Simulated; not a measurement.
An input (PBEsol, scalar-relativistic without spin-orbit coupling):

Input:
```yaml
crystal:
  lattice:
    - [4.0940808471, 0, 0]
    - [0, 8.1245496678, 0]
    - [0, 0, 5.5733877231]
  atoms:
    - { symbol: S, position: [0.5, 0.8696264444, 0.2552484124] }
    - { symbol: S, position: [0, 0.1303735556, 0.7552484124] }
    - { symbol: S, position: [0.5, 0.3867529468, 0.2390133714] }
    - { symbol: S, position: [0, 0.6132470532, 0.7390133714] }
    - { symbol: Cd, position: [0, 0.8683634428, 0.9934529751] }
    - { symbol: Cd, position: [0.5, 0.1316365572, 0.4934529751] }
    - { symbol: Ag, position: [0, 0.3773927991, 0.012285241] }
    - { symbol: Ag, position: [0.5, 0.6226072009, 0.512285241] }
basis: { ecutwfc: 420, ecutrho_ratio: 4, xc_grid: 2, fft_grid_basis: typed }
kpoints: { mp_grid: { grid: [11, 6, 9] } }
hamiltonian:
  xc: pbesol
  dispersion: none
  pseudopotentials: { kind: paw }
scf: { occupations: { method: fermi_dirac, width: 0.05 }, convergence: { dr2_threshold: 0.0000000008 } }
output: { forces: true, stress: true }
checkpoint: { write: state.ck, write_every: 1000 }
```

**Question.** Which symmetry and how many k-points will the program report, and about how many plane waves at Γ?

**Answer.** Space group Pmn21 (ITA 31) with 4 operations, k-points 120 of 594, and 3629 plane waves at Γ.

Each cell is one ordered arrangement of few atoms, which overstates ordering effects compared with a random alloy. Whether these cells are dynamically stable was not tested. All final runs are without spin polarisation. The cell was made from CdS by this change: x(Ag) = 0.5, 8 atoms, Pmn2_1.
